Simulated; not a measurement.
AlAs (zinc blende, F-43m): quasi-harmonic values at 300 K, zero-point motion included, from the program (plane waves, PAW) with several functionals, beside measured values. Phonon and k meshes: LDA 5×5×5 / 10×10×10; PBEsol 5×5×5 / 10×10×10; PBE 5×5×5 / 10×10×10. Dynamical quadrupoles are not included in the interpolation of the phonons between the solved wave vectors. Misses against the measured value stand in brackets.

```csv
quantity,LDA,PBEsol,PBE,measured
Grüneisen parameter,0.55 (-17 %),0.55 (-17 %),0.63 (-5 %),0.66
lattice constant a (Å),5.640 (-0.4 %),5.686 (+0.4 %),5.741 (+1.4 %),5.661
```

Static volumes: LDA 22.29, PBEsol 22.83, PBE 23.49 Å³/atom. The Grüneisen parameter is the same under LDA and PBEsol to two decimals and higher under PBE; PBE lies closest to the measured value, and PBE is low by 5 %. The lattice constant a rises with the volume in this order; LDA lies closest to the measured value, and PBE is high by 1.4 %.

These misses include whatever the vibrational approximation and the meshes contribute; that part was not separated from the functional's. The source of the Grüneisen parameter states no temperature.

Measured values: Cormac Toher, Corey Oses, Jose J. Plata et al., Physical Review Materials (2017), arXiv:1611.05714; M J Lucero, T M Henderson, G E Scuseria, Journal of Physics Condensed Matter (2012), arXiv:1111.4515.

The PAW data sets were generated under PBE and serve the other functionals too.

The program is a first-principles code.
